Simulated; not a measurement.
**Cu on the 1x1 (001) surface of tetragonal MoSi2 (cut with top plane Si), one in a 2x2 cell, started at the site 'top Si'**

Host crystal: tetragonal MoSi2, a metal or without a clear band gap (PBE).

Calculation: PBE (plane waves to 420 eV, PAW).

Slab: 25 atoms, 6.3 Å thick at the start under the adsorbate (thin: gaps and levels are the slab's own); k 5x5x1, smearing 0.1 eV, dipole-corrected; 12 atoms held, the rest relaxed; symmetry of the start imposed; no spin, no spin-orbit, no U, no dispersion correction. At the end it is bonded to Si. In PBE this state lies 0.84 eV over the lowest of the starts that converged ('bridge Si-Si (span 3.2 Å)').

```
Item                                                                                                                      Result
--------------------------------------------------------------------------------------  ----------------------------------------
adsorption energy against an atom of fcc Cu                                                                              1.39 eV
work function of the top face                                                                                            3.77 eV
change of the work function                                                                                             -0.67 eV
change of the step from the bottom to the top vacuum level, against the clean slab                                      -0.66 eV
energy released by relaxation                                                                                            0.30 eV
height of the binding atom over the mean of the host atoms within 0.3 Å of the top one                                   2.251 Å
nearest host atoms of the binding atom                                                  Si at 2.19 Å, Si at 3.94 Å, Si at 3.94 Å
largest move of a host atom                                                                                               0.09 Å
cost                                                                                                      roughly 5 core-minutes
```

A negative adsorption energy means that the adsorbate is more stable on the surface than in its reference.
